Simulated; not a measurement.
# A computed series for TiCo2: pressure series

The reference is TiCo$_{2}$ in the cubic Laves (MgCu2 type) structure (space group Fd-3m, No. 227; a = 6.553 Å; non-magnetic).

Cell and atoms are relaxed at each pressure.

Method: PBEsol/PAW, no SOC.

| P (GPa) | V (Å³/atom) |
|---|---|
| -1.99 | 11.830 |
| -0.99 | 11.777 |
| 0.30 | 11.711 |
| 0.70 | 11.691 |
| 1.50 | 11.652 |
| 2.99 | 11.579 |
| 4.99 | 11.486 |
| 7.49 | 11.376 |
| 9.99 | 11.270 |

Q: Fit a third-order Birch–Murnaghan equation of state.

A: Least squares on P(V) = (3B₀/2)[(V₀/V)^(7/3) − (V₀/V)^(5/3)]·[1 + (3/4)(B₀′ − 4)((V₀/V)^(2/3) − 1)] gives V₀ = 11.73 Å³/atom, B₀ = 231 GPa and B₀′ = 4.4.

Load acts through the strain it causes; cell and atoms are relaxed under it. No phonon test of stability was made. Competing high-pressure phases were not computed. Starting moments died away, wholly or in part, for the base; another magnetic solution may exist. All final runs are without spin polarisation.
